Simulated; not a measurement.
Formation energy of the localised charge states of Sn on the Si site in alpha quartz (start: the Si site; 243-site cell, Γ-point sampling) against the Fermi level, O-rich (Δμ(Si) = -8.33 eV, Δμ(Sn) = -4.88 eV, bounded by SnO2 (Pnnm); only phases computed here count, gases as isolated molecules at 0 K). The numbers are results of PBE, PAW (plane waves to 420 eV), not measurements.

Charges with a result: +1, 0, −1. Others weren't obtained, and one of them could lie lower, also by skipping a charge.

Details: 243-site cell; Γ-point k-points; host gap 5.68 eV; charged states image-corrected; no spin–orbit coupling; not converged in cell size; flagged in the runs: a host whose relaxation on this sampling wasn't shown to rest, a strain field that reaches the edge of the cell, zone-centre sampling.

Left out: charge +1 (carrier in host band states).

| E_F − E_VBM (eV) | q = 0 | q = −1 |
|---|---|---|
| 0.00 | 1.32 | 5.88 |
| 0.71 | 1.32 | 5.17 |
| 1.42 | 1.32 | 4.46 |
| 2.13 | 1.32 | 3.75 |
| 2.84 | 1.32 | 3.04 |
| 3.55 | 1.32 | 2.33 |
| 4.26 | 1.32 | 1.62 |
| 4.97 | 1.32 | 0.91 |
| 5.68 | 1.32 | 0.20 |

Crossings of the lowest lines: (0/−1) at 4.56 eV.
